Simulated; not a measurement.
Given:

End structure of Cl on the 1x1 (0001) surface of hexagonal WC (cut with top plane W), one in a 2x2 cell, started at the site 'bridge W-W (span 2.9 Å)':

```
CELL_PARAMETERS angstrom
      5.84411     0.00000     0.00000
     -2.92206     5.06115     0.00000
      0.00000     0.00000    28.00000
ATOMIC_POSITIONS crystal
  W  0.00000 0.00000 0.34912
  W  0.00000 0.50000 0.34912
  W  0.50000 0.00000 0.34912
  W  0.50000 0.50000 0.34912
  C  0.33333 0.16667 0.39763
  C  0.33333 0.66667 0.39763
  C  0.83333 0.16667 0.39763
  C  0.83333 0.66667 0.39763
  W  0.00000 0.00000 0.44911
  W  0.00000 0.50000 0.44911
  W  0.50000 0.00000 0.44911
  W  0.50000 0.50000 0.44911
  C  0.33325 0.16663 0.50036
  C  0.33329 0.66664 0.50012
  C  0.83323 0.16657 0.50012
  C  0.83323 0.66666 0.50012
  W  0.99979 0.99990 0.55083
  W  0.99984 0.49992 0.55072
  W  0.49988 0.99990 0.55083
  W  0.49988 0.49998 0.55083
  C  0.33304 0.16652 0.60340
  C  0.33142 0.66571 0.60234
  C  0.83392 0.16824 0.60234
  C  0.83392 0.66568 0.60234
  W  0.98932 0.99466 0.65100
  W  0.99980 0.49990 0.65058
  W  0.50490 0.99468 0.65101
  W  0.50490 0.51022 0.65101
  Cl 0.33293 0.16646 0.71499
```

Model: 29-atom slab, 8.4 Å thick at the start under the adsorbate (thin: gaps and levels are the slab's own), 6x6x1 mesh, Fermi-Dirac 0.1 eV, dipole correction, single point; on the structure that PBE left under its start's symmetry; no spin, no spin-orbit, no U, no dispersion correction. At the end it is bonded to 3 W. In PBE it is, or lies within 0.03 eV of, the lowest of the starts that converged; the order may differ at this level.

A negative adsorption energy means that the adsorbate is more stable on the surface than in its reference.

Question: Estimate the work function of the top face that r2SCAN, at the PBE geometry returns for this input.

Answer: 4.08 eV

Question: What change of the work function does r2SCAN, at the PBE geometry give?

Answer: -0.99 eV

Question: What is the computed change of the step from the bottom to the top vacuum level, against the clean slab (r2SCAN, at the PBE geometry)?

Answer: -0.97 eV

Question: Predict the adsorption energy against ½ Cl2(g) at the same level from r2SCAN, at the PBE geometry.

Answer: -3.20 eV
